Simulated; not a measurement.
## Defect calculation: Os_W in monolayer 1H WS2

Method: PBE, PAW (plane waves to 420 eV). The supercell holds 48 host sites (4×4×1 repeats of a cell of 3 atoms), with a 3×3×1 Γ-centred k-point sampling for the final energies. Site at the start: the W site. These values are not converged in cell size to better than tenths of an eV.  Spin–orbit coupling is left out, which matters for these heavy elements. Each state is the lowest found from its start.

```csv
charge,moment (μB),point group,largest move off a lattice site (Å),above the lowest spin state (eV)
0,not spin-polarised,C2v,0.30,0.00
0,2.0,C2v,0.17,0.32
```

Point groups are those of the whole cell at tolerances of 0.03 and 0.1 Å ("near" where only the looser one holds); none is given for unsettled states.

All states together cost about 2.6 core-hours (a rough figure).
